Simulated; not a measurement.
Subject: the formation energy of LaAl8N9 (Cm) from the elements. Reaction: La (P6₃/mmc) + 8 Al (fcc) + 9/2 N2 (gas) → LaAl8N9 (Cm). The sign is products less reactants. The value is per atom of the solid.

LaAl8N9 (Cm), 72 atoms in the cell; this is a structure built by hand that this text hasn't matched to a measured one, k-point mesh 4×4×4 on the run's own vectors.
```
CELL_PARAMETERS angstrom
      9.72564    -0.03481    -0.04244
     -4.94581     8.37426     0.04244
     -0.11851     0.06792    10.31495
ATOMIC_POSITIONS crystal
  Al 0.11987 0.21346 0.98788
  Al 0.21964 0.11369 0.24730
  N  0.10708 0.22625 0.18573
  N  0.21977 0.11356 0.43682
  Al 0.11303 0.22030 0.50047
  Al 0.22124 0.11209 0.74987
  N  0.11219 0.22114 0.68343
  N  0.22447 0.10886 0.93775
  La 0.13423 0.55690 0.01853
  Al 0.22376 0.44069 0.26369
  N  0.10837 0.55490 0.24482
  N  0.22879 0.44246 0.44656
  Al 0.11594 0.56089 0.48393
  Al 0.23630 0.44580 0.73540
  N  0.15915 0.58335 0.67452
  N  0.24430 0.42255 0.91836
  Al 0.10838 0.89423 0.99817
  Al 0.21735 0.78736 0.25791
  N  0.10779 0.89279 0.18711
  N  0.19687 0.77929 0.43693
  Al 0.10565 0.89234 0.49978
  Al 0.22469 0.78669 0.75372
  N  0.10764 0.89018 0.68929
  N  0.22252 0.80333 0.93556
  Al 0.43910 0.22495 0.99817
  Al 0.54598 0.11598 0.25791
  N  0.44054 0.22554 0.18711
  N  0.55404 0.13646 0.43693
  Al 0.44099 0.22768 0.49978
  Al 0.54664 0.10864 0.75372
  N  0.44315 0.22569 0.68929
  N  0.53000 0.11082 0.93556
  Al 0.45008 0.54786 0.99608
  Al 0.55026 0.44476 0.25011
  N  0.43548 0.55070 0.18352
  N  0.55142 0.44105 0.43591
  Al 0.45327 0.55116 0.49696
  Al 0.55203 0.44942 0.74912
  N  0.45270 0.56285 0.68470
  N  0.56007 0.44667 0.93967
  Al 0.43892 0.89441 0.98368
  Al 0.55805 0.77529 0.23717
  N  0.44224 0.89110 0.19095
  N  0.57799 0.75534 0.41829
  La 0.45431 0.87902 0.51185
  Al 0.55855 0.77479 0.76184
  N  0.44635 0.88699 0.73690
  N  0.55734 0.77599 0.94914
  La 0.77643 0.19910 0.01853
  Al 0.89264 0.10957 0.26369
  N  0.77843 0.22497 0.24482
  N  0.89087 0.10454 0.44656
  Al 0.77244 0.21739 0.48393
  Al 0.88753 0.09703 0.73540
  N  0.74999 0.17419 0.67452
  N  0.91078 0.08903 0.91836
  Al 0.77414 0.55919 0.00900
  Al 0.88321 0.45012 0.27492
  N  0.77391 0.55942 0.19994
  N  0.88408 0.44925 0.46410
  Al 0.76981 0.56352 0.49585
  La 0.88978 0.44355 0.73214
  N  0.75786 0.57547 0.67809
  N  0.87735 0.45598 0.96020
  Al 0.78548 0.88326 0.99608
  Al 0.88857 0.78307 0.25011
  N  0.78263 0.89785 0.18352
  N  0.89228 0.78191 0.43591
  Al 0.78217 0.88006 0.49696
  Al 0.88391 0.78131 0.74912
  N  0.77048 0.88064 0.68470
  N  0.88666 0.77326 0.93967
```

La (P6₃/mmc), 4 atoms in the cell, k-point mesh 18×18×6 on the run's own vectors. Conventional cell: a = 3.7694 Å, b = 3.7694 Å, c = 12.1134 Å, α = 90.00°, β = 90.00°, γ = 120.00°.

Al (fcc, Fm-3m), 1 atom in the cell, k-point mesh 26×26×26 on the run's own vectors. Conventional cell: a = 4.042 Å, b = 4.042 Å, c = 4.042 Å, α = 90.00°, β = 90.00°, γ = 90.00°.

An isolated N2 molecule (singlet) in a box of 11 × 11 × 13 Å.

All numbers come from an electronic-structure code, plane waves with PAW, the program's default PAW set, cutoff 420 eV, 500 eV for r2SCAN. The structures are at rest with PBE; other levels are single points on them. HSE06 runs on coarser k-point meshes, mended by the PBE difference between the two meshes. Some cells are metallic or hold partly filled levels, where a hybrid on a coarse mesh is less sure. Neutral cells; Fermi-Dirac smearing of at most 0.10 eV in the solids, energies taken to zero width. The lattices are those relaxed with PBE, so at other levels the solids can be strained, which adds to the spread. Larger cells are relaxed from a start prepared with the learned potential CHGNet, on a coarser mesh till forces fall under 0.03 eV/Å, which some starts already meet. A dispersion term (D3(BJ), or D4 for r2SCAN) was computed beside these levels and is taken off wherever the name lacks it. The PAW files were made for PBE and serve at the other functionals too. Space groups of crystals are read within 0.01 Å. No zero-point or thermal terms. Cells are local rest points, mostly with their start's symmetry. Spin-orbit coupling is left out.

Task: Predict the value from r2SCAN.

Result: -1.46 eV/atom, for La (P6₃/mmc) + 8 Al (fcc) + 9/2 N2 (gas) → LaAl8N9 (Cm).

Task: What do the other levels give, and how wide is the spread?

Result: 
| Level | value (eV/atom) | less r2SCAN |
|---|---|---|
| HSE06 | -1.34 | 0.12 |

The levels shown span 0.12 eV/atom, from r2SCAN (-1.46) to HSE06 (-1.34).
